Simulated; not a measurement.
This concerns the energy of configuration A over configuration B. The value is E(A) − E(B).

Cell A: a tilt grain boundary in Al with one Sn atom in the boundary plane (Al103Sn, 2.68 g/cm³; the periodic cell holds two boundaries), with a, b and their angle held to match bulk Al (fcc, Fm-3m); spin state with PBE: run without spin, k-point mesh 5×4×2.
```
CELL_PARAMETERS angstrom
      8.08222     0.00000     0.00013
      0.00000     9.03620    -0.00062
      0.00039    -0.00164    24.60463
ATOMIC_POSITIONS crystal
  Al 0.99906 0.99938 0.50004
  Al 0.24998 0.80537 0.55332
  Al 0.99129 0.29469 0.55339
  Al 0.99536 0.59581 0.58442
  Sn 0.25015 0.50012 0.50004
  Al 0.24994 0.39571 0.62247
  Al 0.99954 0.19540 0.65996
  Al 0.24998 0.10055 0.58035
  Al 0.24995 0.99930 0.69468
  Al 0.99972 0.89952 0.62057
  Al 0.00003 0.49922 0.69622
  Al 0.00074 0.80048 0.73200
  Al 0.24996 0.69590 0.65914
  Al 0.24993 0.60059 0.77000
  Al 0.00009 0.10002 0.77011
  Al 0.99987 0.40120 0.80724
  Al 0.24993 0.29944 0.73259
  Al 0.24993 0.20462 0.84226
  Al 0.99981 0.00178 0.88108
  Al 0.99994 0.70503 0.84217
  Al 0.24993 0.90137 0.80672
  Al 0.24994 0.80497 0.92068
  Al 0.99990 0.30489 0.92098
  Al 0.99983 0.60406 0.94768
  Al 0.24990 0.50184 0.88115
  Al 0.25012 0.40263 0.00003
  Al 0.24989 0.10368 0.94772
  Al 0.00025 0.90242 0.00004
  Al 0.25032 0.80530 0.44675
  Al 0.99169 0.29457 0.44667
  Al 0.99565 0.59568 0.41564
  Al 0.25036 0.39556 0.37761
  Al 0.99992 0.19522 0.34011
  Al 0.25032 0.10044 0.41972
  Al 0.25034 0.99910 0.30539
  Al 0.00011 0.89939 0.37950
  Al 0.00044 0.49902 0.30385
  Al 0.00115 0.80025 0.26807
  Al 0.25034 0.69572 0.34094
  Al 0.25035 0.60034 0.23007
  Al 0.00051 0.09979 0.22996
  Al 0.00030 0.40093 0.19283
  Al 0.25035 0.29922 0.26748
  Al 0.25034 0.20434 0.15780
  Al 0.00028 0.00147 0.11901
  Al 0.00036 0.70474 0.15791
  Al 0.25035 0.90109 0.19336
  Al 0.25032 0.80464 0.07939
  Al 0.00027 0.30457 0.07907
  Al 0.00031 0.60372 0.05240
  Al 0.25037 0.50152 0.11893
  Al 0.25037 0.10329 0.05237
  Al 0.50124 0.99938 0.50004
  Al 0.74997 0.79483 0.55286
  Al 0.50862 0.29466 0.55340
  Al 0.50465 0.59581 0.58443
  Al 0.75015 0.49920 0.50005
  Al 0.74996 0.39725 0.62247
  Al 0.50037 0.19540 0.65996
  Al 0.74999 0.09152 0.58180
  Al 0.74995 0.99896 0.69554
  Al 0.50019 0.89953 0.62057
  Al 0.49986 0.49922 0.69622
  Al 0.49914 0.80048 0.73200
  Al 0.74997 0.69700 0.66060
  Al 0.74993 0.60099 0.77037
  Al 0.49977 0.10002 0.77011
  Al 0.49997 0.40120 0.80724
  Al 0.74994 0.29987 0.73256
  Al 0.74993 0.20471 0.84226
  Al 0.49999 0.00178 0.88108
  Al 0.49992 0.70503 0.84217
  Al 0.74992 0.90118 0.80701
  Al 0.74994 0.80514 0.92075
  Al 0.49998 0.30489 0.92098
  Al 0.49994 0.60406 0.94768
  Al 0.74990 0.50148 0.88121
  Al 0.75012 0.40272 0.00003
  Al 0.74989 0.10379 0.94770
  Al 0.50001 0.90242 0.00004
  Al 0.75033 0.79475 0.44722
  Al 0.50901 0.29460 0.44668
  Al 0.50495 0.59568 0.41566
  Al 0.75035 0.39709 0.37760
  Al 0.50076 0.19522 0.34012
  Al 0.75031 0.09141 0.41828
  Al 0.75034 0.99875 0.30453
  Al 0.50058 0.89937 0.37950
  Al 0.50026 0.49902 0.30385
  Al 0.49955 0.80025 0.26807
  Al 0.75033 0.69682 0.33948
  Al 0.75035 0.60075 0.22970
  Al 0.50018 0.09979 0.22997
  Al 0.50040 0.40093 0.19283
  Al 0.75034 0.29965 0.26751
  Al 0.75034 0.20443 0.15781
  Al 0.50045 0.00147 0.11901
  Al 0.50034 0.70474 0.15791
  Al 0.75035 0.90090 0.19306
  Al 0.75032 0.80481 0.07931
  Al 0.50036 0.30457 0.07907
  Al 0.50043 0.60372 0.05240
  Al 0.75037 0.50117 0.11887
  Al 0.75037 0.10340 0.05239
```

Cell B: the same kind of grain-boundary cell with the Sn atom on a site off the boundary plane (Al103Sn, 2.69 g/cm³), where the c axis has tilted and the grains have slid against each other along b, so that the energy difference isn't that of the Sn site alone, with a, b and their angle held to match bulk Al (fcc, Fm-3m); spin state with PBE: run without spin, k-point mesh 5×4×2.
```xyz
104
Lattice="8.0822 0.0000 0.0001 0.0000 9.0330 -0.2397 0.0003 -0.6389 24.5138" Properties=species:S:1:pos:R:3 pbc="T T T"
Al     0.0008     8.8485    11.8245
Al     2.3011     6.6231    13.2402
Al     8.0839     2.1409    13.4782
Al     0.0015     4.8191    14.0116
Al     2.0431     4.0564    12.1828
Al     2.0113     3.0810    15.1283
Al     8.0839     1.3130    16.1447
Al     2.1132     0.3965    14.1410
Al     2.0352    -0.5001    17.0752
Sn     0.0018     7.5948    14.7461
Al     8.0839     4.0311    16.9111
Al     8.0839     6.7182    17.7818
Al     2.0550     5.7697    16.0180
Al     2.0241     4.9082    18.7449
Al     8.0839     0.3866    18.8455
Al     8.0838     3.1143    19.6825
Al     2.0221     2.2158    17.8872
Al     2.0141     1.3296    20.6019
Al     8.0837     8.5304    21.3664
Al     8.0838     5.8432    20.4831
Al     2.0265     7.6276    19.5817
Al     2.0224     6.7454    22.3731
Al     8.0837     2.2288    22.4878
Al     8.0837     4.9489    23.1198
Al     2.0206     4.0134    21.4969
Al     2.0212     3.0152    24.4200
Al     2.0180     0.4354    23.2366
Al     0.0011     8.1831    -0.2219
Al     1.9740     7.1497    10.7328
Al     0.0010     2.5657    10.8885
Al     0.0010     5.2662    10.2086
Al     2.0189     3.5201     9.2251
Al     0.0009     1.6751     8.2900
Al     2.0288     0.7796    10.2111
Al     2.0245    -0.1208     7.4637
Al     0.0009     8.0199     9.0093
Al     0.0009     4.4006     7.3789
Al     0.0009     7.0983     6.3657
Al     2.0236     6.1695     8.1966
Al     2.0234     5.2895     5.5177
Al     0.0009     0.7792     5.6226
Al     0.0010     3.4878     4.6507
Al     2.0216     2.5960     6.5060
Al     2.0216     1.7058     3.8348
Al     0.0011     8.8843     2.6919
Al     0.0010     6.2162     3.7088
Al     2.0218     7.9990     4.5203
Al     2.0218     7.1043     1.7316
Al     0.0011     2.5889     1.8617
Al     0.0011     5.2727     1.1627
Al     2.0211     4.3671     2.8198
Al     2.0231     0.7621     1.2816
Al     4.0423     8.7417    11.9172
Al     5.7848     6.6232    13.2403
Al     4.0427     2.2245    13.4358
Al     4.0428     4.8148    14.2306
Al     6.0417     4.0566    12.1828
Al     6.0742     3.0808    15.1284
Al     4.0428     1.2904    16.1196
Al     5.9721     0.3966    14.1410
Al     6.0504    -0.5001    17.0752
Al     4.0428     7.6390    15.0806
Al     4.0428     3.9878    16.9634
Al     4.0428     6.7149    17.7932
Al     6.0306     5.7697    16.0181
Al     6.0614     4.9082    18.7449
Al     4.0428     0.4004    18.8618
Al     4.0427     3.1082    19.7085
Al     6.0634     2.2157    17.8872
Al     6.0712     1.3296    20.6020
Al     4.0426     8.5381    21.3734
Al     4.0427     5.8421    20.4965
Al     6.0589     7.6276    19.5818
Al     6.0628     6.7454    22.3732
Al     4.0426     2.2302    22.4963
Al     4.0426     4.9529    23.1245
Al     6.0646     4.0134    21.4969
Al     6.0638     3.0152    24.4200
Al     6.0671     0.4354    23.2366
Al     4.0423     8.1828    -0.2300
Al     6.1099     7.1495    10.7326
Al     4.0422     2.5696    10.8588
Al     4.0419     5.2949    10.2311
Al     6.0652     3.5202     9.2251
Al     4.0420     1.6656     8.2854
Al     6.0554     0.7796    10.2109
Al     6.0594    -0.1208     7.4637
Al     4.0419     8.0088     9.0760
Al     4.0420     4.3951     7.3885
Al     4.0420     7.0986     6.3885
Al     6.0604     6.1695     8.1965
Al     6.0607     5.2895     5.5177
Al     4.0420     0.7729     5.6218
Al     4.0421     3.4859     4.6543
Al     6.0625     2.5960     6.5060
Al     6.0626     1.7058     3.8348
Al     4.0422     8.8822     2.6899
Al     4.0421     6.2168     3.7175
Al     6.0624     7.9990     4.5203
Al     6.0626     7.1043     1.7316
Al     4.0422     2.5871     1.8614
Al     4.0422     5.2724     1.1682
Al     6.0633     4.3671     2.8199
Al     6.0614     0.7621     1.2816
```

Computed with an electronic-structure code (plane waves, PAW), the program's default PAW set, cutoff 420 eV, 500 eV for r2SCAN. The structures are at rest with PBE, within the held lattices; other levels are single points on them. Neutral cells; Fermi-Dirac smearing of at most 0.10 eV in the solids, energies taken to zero width. The lattices are those relaxed with PBE or held as stated, so at other levels the solids can be strained, which adds to the spread. Larger cells are relaxed from a start prepared with the learned potential CHGNet, on a coarser mesh till forces fall under 0.03 eV/Å, which some starts already meet. A dispersion term (D3(BJ), or D4 for r2SCAN) was computed beside these levels and is taken off wherever the name lacks it. Static lattices, no vibrational contributions. Cells are local rest points, mostly with their start's symmetry. The runs are scalar-relativistic, without spin-orbit coupling. No correction for cell size. Cell A has symmetry Pmm2 within 0.02 Å and got no random move, so less symmetric positions, which may lie lower, weren't tried. Cell B has symmetry Pm within 0.02 Å and got no random move, so less symmetric positions, which may lie lower, weren't tried.

Question: What is the computed value (r2SCAN)?

Answer: -0.77 eV for A less B, so A lies lower.

Question: What do the other levels give, and how wide is the spread?

Answer: 
```
Level  value (eV)  less r2SCAN
-----  ----------  -----------
PBE         -0.76         0.01
```

The levels shown span only 0.01 eV, too little to tell them apart.

The program is an electronic-structure code.
